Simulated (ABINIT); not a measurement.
Several settings converged on MoSi₂ (I4mm, 3 atoms in the cell)

```
CELL_PARAMETERS angstrom
     -1.59698     1.59698     3.90537
      1.59698    -1.59698     3.90537
      1.59698     1.59698    -3.90537
ATOMIC_POSITIONS crystal
  Si 0.67140 0.67140 0.00000
  Si 0.33500 0.33500 0.00000
  Mo 0.00000 0.00000 0.00000
```

Base method: PBE, PAW (JTH v2.0 PBE PAW) (plane waves; ABINIT).

Base settings: pseudos = [Si.GGA_PBE-JTH.xml, Mo.GGA_PBE-JTH.xml]; ecut = 20 Ha; pawecutdg = 40 Ha; pawxcdev = 0; ixc = 11; occopt = 7; tsmear = 0.1 eV; ngkpt = 5 5 5; nshiftk = 1; shiftk = 0 0 0.

The count of work is k-points × plane waves × bands × iterations; it is no time. Core times come from one kind of shared machine, to one figure; runs under 30 s give none.

**The plane-wave cutoff**

Moved along: pawecutdg.

The mesh stays at the base's, so the ladder's end is converged at best in this setting alone.

Only quantities that move along the ladder and can be compared are tabulated.

```csv
ecut,free energy less the last step's (meV/atom),pressure (GPa),largest difference of a force vector from the last step's (eV/Å),count of work / last
7 Ha,329.27,-10.56,0.043,0.048
8 Ha,149.37,-1.87,0.033,0.059
9 Ha,65.43,1.82,0.010,0.075
10 Ha,32.39,3.11,0.001,0.11
11 Ha,15.77,3.71,0.002,0.19
14 Ha,1.72,4.62,0.001,0.36
20 Ha,0.67,4.65,0.000,0.74
24 Ha,0.00,4.59,0.000,1.0
```

Coarsest ecut that holds the free energy within 5 meV/atom of the last step, with all finer ones: 14 Ha, at 0.36 of the last step's count of work; the step before is off by 16 meV/atom.

Coarsest ecut that holds the forces within 0.02 eV/Å of the last step, with all finer ones: 9 Ha, at 0.075 of the last step's count of work; the step before is off by 0.033 eV/Å.

Coarsest ecut that holds the pressure within 0.2 GPa of the last step, with all finer ones: 14 Ha, at 0.36 of the last step's count of work; the step before is off by 0.88 GPa.

At the lowest cutoff the pressure lies 15.2 GPa under the last step's, the usual sign of Pulay stress in an incomplete plane-wave basis.

**The cutoff for other potential files**

Level: DFT, PBE, plane waves, norm-conserving pseudopotentials (PseudoDojo nc-sr-05 PBE standard).

In this ladder: pseudos = [Si.upf, Mo.upf]; pawecutdg = default; pawxcdev = default; potentials = PseudoDojo nc-sr-05 PBE standard.

The mesh stays at the base's, so the ladder's end is converged at best in this setting alone.

Only quantities that move along the ladder and can be compared are tabulated.

```csv
ecut,free energy less the last step's (meV/atom),pressure (GPa),count of work / last,core time / last (rough)
18 Ha,1155.12,-36.06,0.21,0.4
28 Ha,56.14,-0.04,0.41,0.4
40 Ha,0.18,4.63,0.70,0.8
48 Ha,0.00,4.64,1.0,1
```

Coarsest ecut that holds the free energy within 5 meV/atom of the last step, with all finer ones: 40 Ha; the step before is off by 56 meV/atom.

Coarsest ecut that holds the pressure within 0.2 GPa of the last step, with all finer ones: 40 Ha; the step before is off by 4.7 GPa.

At the lowest cutoff the pressure lies 40.7 GPa under the last step's, the usual sign of Pulay stress in an incomplete plane-wave basis.

On the base run: the starting cell has typed, rounded lattice constants, without a prior relaxation at this level. Its lattice was rescaled by up to half a per cent. One atom was moved a little off its site on purpose. Spin polarisation is off. In the base run, with a pressure of about 5 GPa the cell is away from its equilibrium volume at this level. Without a gap this mesh is coarse (it stands for a supercell whose shortest vector is 16 Å).
